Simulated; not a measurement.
**AlV: pressure series**

The parent structure is AlV (space group Cmmm, No. 65; a = 3.578 Å, b = 3.892 Å, c = 4.032 Å; a cell from a computed database, its experimental status unchecked).

Cell and atoms are relaxed at each pressure.

Computed with r2SCAN, spin-orbit coupling left out.

```
P (GPa)  V (Å³/atom)
-------  -----------
-1.99         14.225
-0.99         14.129
0.89          13.957
2.09          13.852
4.50          13.653
9.00          13.316
15.00         12.921
22.50         12.495
30.00         12.127
```

A third-order Birch–Murnaghan fit to these points gives V₀ = 14.04 Å³/atom, B₀ = 154 GPa and B₀′ = 3.9. At pressure 30 GPa the volume is 86.4 % of V₀.

Load acts through the strain it causes; cell and atoms are relaxed under it. Whether these cells are dynamically stable was not tested. Competing high-pressure phases were not computed. Starting moments died away, wholly or in part, for the base; another magnetic solution may exist. All final runs are without spin polarisation.
